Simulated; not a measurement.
BAs: energy against volume

BAs (zinc blende, F-43m, 13.548 Å³/atom at rest, cube axes along x, y and z) under an equal strain ε along all three axes. PBEsol in a plane-wave DFT program (PAW, default set), 420 eV, 12×12×12 Γ-centred mesh, Fermi-Dirac smearing 0.05 eV; ions are relaxed within the symmetry of each cell.

Here V stands for volume and E for E less E0.

| volume (Å³/atom) | E less E0 (meV/atom) | pressure (GPa) |
|---|---|---|
| 12.365 | ? | ? |
| 12.752 | 22.74 | 9.62 |
| 12.948 | 12.59 | 6.98 |
| 13.146 | 5.51 | 4.50 |
| 13.346 | 1.36 | 2.18 |
| 13.548 | 0.00 | 0.00 |
| 13.753 | 1.32 | -2.04 |
| 13.959 | 5.18 | -3.94 |
| 14.167 | 11.49 | -5.72 |
| 14.378 | 20.11 | -7.38 |

Taking the third-order Birch-Murnaghan form, a cubic in V^(-2/3) for E over the 9 complete rows: With u = V^(-2/3) - 0.176, the rows have u = 0.007209, 0.005356, 0.003530, 0.001732, -0.000039, -0.001792, -0.003510, -0.005203, -0.006878. Least squares gives E = 0.002 + 34.77·u + 431447·u² + 175513·u³. Residuals (row less fit): -0.001, -0.002, 0.001, 0.003, -0.001, -0.004, -0.008, 0.014, -0.006; standard error 0.008 (degrees of freedom: 5). Its minimum lies at u = -0.000040, so V0 = (0.175960)^(-3/2) = 13.55. There d²E/du² = 862900 and d³E/du³ = 1053000, so B0 = (4/9) × 13.55^(-7/3) × 862900 × 0.160218 = 140 GPa (the last factor turns the table's units into GPa).

Task: Predict the withheld E at V = 12.365 from the fit, and compare with the calculation.

Result: u = 0.011012, so E = 0.002 + 34.77 × 0.011012 + 431447 × 0.011012² + 175513 × 0.011012³ = 52.938 meV/atom. The calculation gives 52.78 meV/atom, 0.158 meV/atom below the prediction (0.3 % of the calculated value). The row lies outside the fitted rows, so this is an extrapolation. From the scatter of the fitted rows alone, a prediction at this place has a standard error of 0.039 meV/atom, so the miss is 4.1 times that. The fit uses the volumes as rounded in the table, and extrapolation magnifies that rounding, so a miss this small does not show a failure of the Birch-Murnaghan form.

Other structures, which can take over under pressure, weren't tried. Rows are the converged runs of the series near zero and its far end; series whose fitted rows scatter by over a few per cent of the range, as at a crossing or softening among them, aren't shown in this form.
